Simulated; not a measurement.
A structure of (Nb,W) alloy cell NbW (body-centred cubic start) off equilibrium:

```xyz
16
Lattice="1.6244 -4.8673 -4.8712 4.8678 1.6219 4.8699 -4.8686 -4.8664 1.6243" Properties=species:S:1:pos:R:3 pbc="T T T"
W     -1.6104    -8.0931    -1.6258
W     -0.0168    -6.5046    -3.2315
Nb    -3.2198    -6.4986    -0.0254
Nb    -1.6188    -4.8944    -1.6530
W      0.0203    -6.4984    -0.0264
W      1.6286    -4.8850    -1.6031
Nb    -1.6039    -4.8567     1.6269
Nb     0.0112    -3.2740     0.0221
W      1.6463    -4.8782     1.5996
W      3.2425    -3.2669    -0.0051
Nb    -0.0099     0.0336     0.0004
W     -0.0124    -3.2163     3.2530
Nb     1.5861    -1.6247     1.6537
Nb     4.8952    -1.6299     1.5965
W      1.5999    -1.5977     4.8837
Nb     3.2046     0.0360     3.2723
```

The numbers are results of PBE (plane waves to 420 eV, PAW), not measurements. Scalar-relativistic, without spin–orbit coupling; the runs are not spin-polarised. Its k-point mesh 5×6×5, Fermi–Dirac width 0.05 eV.

**Question.** What forces act on the atoms (eV/Å, in the order given), and what is the pressure?

**Answer.** 
```csv
atom,Fx,Fy,Fz
W1,-0.118,0.027,-0.019
W2,0.026,0.054,-0.052
Nb3,-0.181,0.047,0.104
Nb4,0.011,0.193,0.387
W5,-0.085,-0.046,0.104
W6,0.038,0.119,-0.088
Nb7,-0.194,0.048,-0.062
Nb8,-0.062,0.211,-0.117
W9,-0.076,-0.012,0.124
W10,0.088,0.059,0.052
Nb11,0.091,-0.145,0.018
W12,0.113,-0.039,-0.044
Nb13,0.244,-0.091,-0.254
Nb14,-0.134,-0.049,0.189
W15,-0.022,-0.126,-0.108
Nb16,0.263,-0.252,-0.234
```

Pressure: -1.61 GPa.
